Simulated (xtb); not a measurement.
xtb 6.7.1, GFN1-xTB: Ge(GeH3)2(Me)2 ([CH3][Ge]([CH3])([GeH3])[GeH3]), 17 atoms. The geometry is a generated start, not checked to be a minimum at this level.

```
Item                                                                                                            Value
------------------------  -------------------------------------------------------------------------------------------
method                                                                                                       GFN1-xTB
--acc                                                                                                     1 (default)
--etemp (K)                                                                                             300 (default)
detailed input (--input)  none: ANC optimiser, Lindh (1995) Hessian, microcycle=20, maxdispl=1.0, hlow=0.01 (default)
basis functions                                                                                                    62
valence electrons                                                                                                  32
```

```xyz
17

C     -0.1227    -1.1478     1.7230
Ge     0.0109    -0.1199     0.0257
C     -0.0382    -1.4216    -1.4790
Ge    -1.9174     1.3246    -0.1482
Ge     2.0868     1.1123    -0.0679
H     -1.0437    -1.7311     1.7326
H     -0.1298    -0.4832     2.5866
H      0.7152    -1.8351     1.8232
H      0.3598    -0.9783    -2.3902
H     -1.0624    -1.7390    -1.6750
H      0.5537    -2.3038    -1.2409
H     -3.2168     0.5671    -0.1264
H     -2.0645     2.3333     0.9571
H     -1.9911     2.1448    -1.4061
H      2.6955     1.4493     1.2635
H      3.1806     0.3919    -0.8069
H      1.9839     2.4364    -0.7713
```

The structure is relaxed from this start with --opt LEVEL for the levels crude, sloppy, loose, lax, normal, tight, vtight, extreme, once each. Up to the end of the extreme run atoms move by at most 0.84 Å along an axis.

Task: Choose the cheapest level whose final energy lies within 1 meV of that of extreme.

Result: tight: 44 cycles against 58, ending 0.12 meV above.

```csv
level,cycles,energy above the extreme run (meV),gradient norm (eV/Å)
crude,3,14,0.081
sloppy,4,14,0.041
loose,4,14,0.041
lax,14,4.4,0.092
normal,21,2.3,0.039
tight,44,0.12,0.015
vtight,57,under 0.01,0.0016
extreme,58,—,0.0015
```
